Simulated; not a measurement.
Take InAgTe$_{2}$ in the chalcopyrite structure (space group I-42d, No. 122; a = 6.5687 Å, c = 12.9994 Å) as the base. Axes: x, y, z lie along a, b, c of the conventional cell.

Structures relaxed with PBE (PAW, no SOC).

Base:

Simulated powder pattern, Mo Kα, λ = 0.71073 Å (kinematic, ideal powder, no thermal factors, no anomalous dispersion; the 10 strongest lines at most, above 2 %, up to 2θ = 40°):

```
2θ (°)  I/Imax (%)    hkl
------  ----------  -----
10.79          100  (112)
17.60           29  (220)
17.70           57  (204)
20.69           37  (312)
20.85           18  (116)
25.00           11  (400)
27.42           16  (316)
30.79           22  (424)
30.96           11  (228)
32.67          9.2  (512)
```

Modification: biaxial strain −1.50 %, plane normal [001], relaxed out of plane (Cartesian); in-plane vectors clamped, the third vector and the atoms free.

Problem. How do the reflections move or split?

Solution. 
Simulated powder pattern, Mo Kα, λ = 0.71073 Å (kinematic, ideal powder, no thermal factors, no anomalous dispersion; the 10 strongest lines at most, above 2 %, up to 2θ = 40°):

```
2θ (°)  I/Imax (%)    hkl
------  ----------  -----
10.83          100  (112)
17.66           58  (204)
17.87           28  (220)
20.58           19  (116)
20.95           36  (312)
25.38           10  (400)
27.38           16  (316)
30.71           11  (228)
31.09           22  (424)
33.13          8.8  (512)
```

The indices refer to the base's conventional cell; one index is shown for lines that coincide.

Whether these cells are dynamically stable was not tested.
